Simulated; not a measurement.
DFT, PBE, plane waves, the program's default PAW files: diamond-structure Si with 16 Ge on Si sites, atoms displaced (Si48Ge16), unrelaxed at the host's lattice constant, 64 atoms. Basis and mesh were picked for this test and aren't claimed converged.

* **cell**: 10.86, 10.86, 10.86 Å; 90, 90, 90°
* **distance to the nearest atom**: 2.25 to 2.37 Å
* **task**: single point
* **k mesh**: 2×2×2
* **hamiltonian.xc**: pbe
* **kind of files**: paw
* **scf.occupations.method**: gaussian
* **scf.occupations.width**: 0.05 eV
* **output.forces**: true
* **memory maximum (--max-ram)**: 4430MiB
* **accuracy**: medium (default)
* **basis.precision**: auto (default)
* **basis.xc_grid**: 2 (default)
* **scf.eigensolver.kind**: auto (default)
* **scf.mixing.algorithm**: auto (default)
* **scf.mixing.preconditioner**: auto (default)
* **scf.convergence.dr2_threshold**: 1e-06 (default)
* **scf.lower_state_search**: light (default)
* **k-points after symmetry**: 8
* **bands at the start**: 272
* **electrons**: 416
* **plane waves at Γ**: 25173
* **cutoff (eV)**: 420
* **FFT grid**: 75×75×75
* **symmetry operations**: 1

Hardware: Arm Neoverse V2, 96 cores on 1 socket, no SMT, 1 L3 cache group.

Run on 32 threads, it takes 11 s from launch to exit:

```bash
OMP_NUM_THREADS=32 DFT_TIMINGS=1 dft run --backend cpu --threads 32 --max-ram 4430MiB --events-out run.ndjson --runs-dir run.runs --progress --plain run.yaml
```

From its output:

```
precision: basis.precision auto
Crystal: 64 atoms, lattice volume = 1281.532 Å³
Basis set: ecut = 420 eV, 25173 PW (Γ), exchange–correlation on 150×150×150 points (8 copies of the dense FFT grid, shifted against one another)
Bands: 272, of which v1, the nominal top of the filled ones, is band 208 counted from 1 (207 counted from 0)
Symmetry: 1 space group operations
k-points: 8
Initial density: superposition of atomic densities (neutral atoms: chi_scale 0, normalization atom), corrected by the library's trained network
Initial wavefunctions: pseudopotential atomic-orbital guess
Eigensolver: davidson (1 slots)
Real-arithmetic eigensolve: used at every k-point from the start
Memory: 4.30 GiB modelled of 3.93 GiB budget (scf loop, 109 %)
Memory: 2.26 GiB modelled of 3.93 GiB budget (cold-start seed, 57 %)
Memory: 3.36 GiB modelled of 3.93 GiB budget (energy derivatives, 86 %)
all-band conjugate gradients solve this SCF's bands in a leaner and slower form, since memory is short
preconditioner: auto → Resta
...
── phase timings ───────────────────────
phase                  total
diag                  7.501s
mixing                0.704s
forces                0.662s
complement_search     0.632s
density               0.253s
potential             0.106s
xc_out                0.016s
fermi                 0.004s
paw_out               0.003s
energy_assemble       0.002s
energy                0.001s
hubbard               0.000s
efg                   0.000s
work_function         0.000s
charged_cell          0.000s
Σ                     9.886s
```

Times are wall-clock medians of two to five runs, from launch to exit, with nothing else on the machine. Processes are pinned to neighbouring cores unless said otherwise. The times hold for this build (release build for Arm (Neoverse V2), one process with threads). Scratch files lie in a memory file system.

Task: What holds this run back, and which change relieves it on the same cores with the result kept within 1.0 meV/atom in energy, 10 meV/Å in forces (largest component)?

Result: The largest part is band solves (diag), 67 % of the time. The iterations made 28543 applications of H to a band, on 8 k-points in 1 slot. One change that relieves it (others may too): going from --max-ram 4430MiB to --max-ram 200GiB, one of the fastest among the values tried that keep the result: 11 s to 6.7 s (1.7× as fast). The largest move is in band solves (diag): 7.5 s to 5.1 s. As resolved by the program: eigensolver slots 1 against 7. These two results differ by: energy under 0.001 meV/atom, forces (largest component) 0.0057 meV/Å. Others tried: --max-ram 14770MiB (6.8 s); --max-ram 10930MiB (7.1 s); --max-ram 8090MiB (7.4 s); --max-ram 5990MiB (8.5 s). 1 further setting of this study gave no repeated timing (cut by our limit, run once, or disturbed).

Keys are those of the program.
